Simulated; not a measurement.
Consider an 18-atom supercell of GeO2 (space group P3_121, No. 152) at its relaxed geometry.

```yaml
crystal:
  lattice:
    - [7.48612, -4.32211, 0.00000]
    - [2.49537, 4.32211, 0.00000]
    - [0.00000, 0.00000, 5.69189]
  atoms:
    - { symbol: Ge, position: [0.22559, 0.22559, 0.33333] }
    - { symbol: Ge, position: [0.72559, 0.72559, 0.33333] }
    - { symbol: Ge, position: [0.77441, 0.22559, 0.66667] }
    - { symbol: Ge, position: [0.27441, 0.72559, 0.66667] }
    - { symbol: Ge, position: [0.00000, 0.54881, 0.00000] }
    - { symbol: Ge, position: [0.50000, 0.04881, 0.00000] }
    - { symbol: O, position: [0.04476, 0.34947, 0.24566] }
    - { symbol: O, position: [0.54476, 0.84947, 0.24566] }
    - { symbol: O, position: [0.30289, 0.39240, 0.57899] }
    - { symbol: O, position: [0.80289, 0.89240, 0.57899] }
    - { symbol: O, position: [0.15235, 0.75813, 0.91233] }
    - { symbol: O, position: [0.65235, 0.25813, 0.91233] }
    - { symbol: O, position: [0.69711, 0.39240, 0.42101] }
    - { symbol: O, position: [0.19711, 0.89240, 0.42101] }
    - { symbol: O, position: [0.95524, 0.34947, 0.75434] }
    - { symbol: O, position: [0.45524, 0.84947, 0.75434] }
    - { symbol: O, position: [0.84765, 0.75813, 0.08767] }
    - { symbol: O, position: [0.34765, 0.25813, 0.08767] }
```

The values are results of PBEsol, without spin-orbit coupling, not measurements.

Base values:

```
Property                Value
--------------------  -------
Gap of the supercell  3.36 eV
Pressure              0.0 GPa
```

One thing is altered: one Ge atom is replaced by Zn, atoms relaxed at fixed cell, starting from a slightly rattled geometry.

Tabulated Pauling electronegativity and covalent radius: Ge 2.01, 1.20 Å; Zn 1.65, 1.22 Å.

Estimate the effect on the total moment of the cell.

The total moment of the cell amounts to 2.0 μB.

What happens to the gap of the supercell?

The gap of the supercell goes from 3.36 eV to zero.

How does this affect the pressure?

The pressure goes from zero to -0.4 GPa.

The magnetic state is the one reached from the starting moments; the real material's order can differ, and small cells can't hold many antiferromagnetic ones. In so small a cell the defect repeats every few ångströms: this is an ordered compound, not a dilute defect. Gaps under 0.05 eV, about the width of the smearing, are given as zero. The defect cell is spin-polarised and ends with 2.0 μB.
